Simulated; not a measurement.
Base system: Zr in the hcp (Mg type) structure (space group P6_3/mmc, No. 194; a = 3.1825 Å, c = 5.1235 Å; relaxed with 0.1 eV smearing). Axes: x lies along a and z along c of the hexagonal cell.

All numbers come from DFT with PBEsol, PAW potentials and a 420 eV plane-wave cutoff, no spin-orbit coupling.

Now apply this change: every lattice vector is stretched by 2.23 %; the atoms relax in the strained cell.

Q: Predict the stress tensor and what it implies for the stiffness.

A: Stress of the strained cell less that of the base (GPa, compression positive):
```
   -5.7     0.0     0.0
    0.0    -5.7     0.0
    0.0     0.0    -6.2
```

Then B = −ΔP/(ΔV/V₀) with ΔV/V₀ = 0.0684 gives secant stiffness values (nonlinear terms included at this strain): B (at held cell shape, above the free-shape value) ≈ 86 GPa.

As a check, the harmonic strain energy −½ V₀ Δσ:ε is 28 meV/atom; the computed energy rise is 29 meV/atom.

Stability against distortions was not tested. The final runs are not spin-polarised.
